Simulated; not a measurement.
Pressure series in KMgF3

The reference is KMgF₃ in the cubic perovskite structure (space group Pm-3m, No. 221; a = 4.054 Å).

Cell and atoms are relaxed at each pressure.

Calculations: unnamed code, PBE, PAW, cutoff 420 eV, no spin-orbit coupling.

```tsv
variant	lattice parameter a	band gap	smallest direct gap
base	4.054 Å	6.96 eV	7.28 eV
pressure −2 GPa	4.098 Å	6.73 eV	7.05 eV
pressure −1 GPa	4.075 Å	6.85 eV	7.17 eV
pressure 0.3 GPa	4.048 Å	6.99 eV	7.31 eV
pressure 0.7 GPa	4.040 Å	7.03 eV	7.35 eV
pressure 1.5 GPa	4.025 Å	7.12 eV	7.44 eV
pressure 3 GPa	(withheld)	(withheld)	(withheld)
pressure 5 GPa	3.967 Å	7.44 eV	7.76 eV
pressure 7.5 GPa	3.932 Å	7.65 eV	7.97 eV
pressure 10 GPa	3.900 Å	7.85 eV	8.17 eV
```

Q: Complete the table.

A: 
- pressure 3 GPa, lattice parameter a: 3.999 Å
- pressure 3 GPa, band gap: 7.26 eV
- pressure 3 GPa, smallest direct gap: 7.58 eV

Load acts through the strain it causes; cell and atoms are relaxed under it. Stability against distortions was not tested. No other phases were tried under pressure.
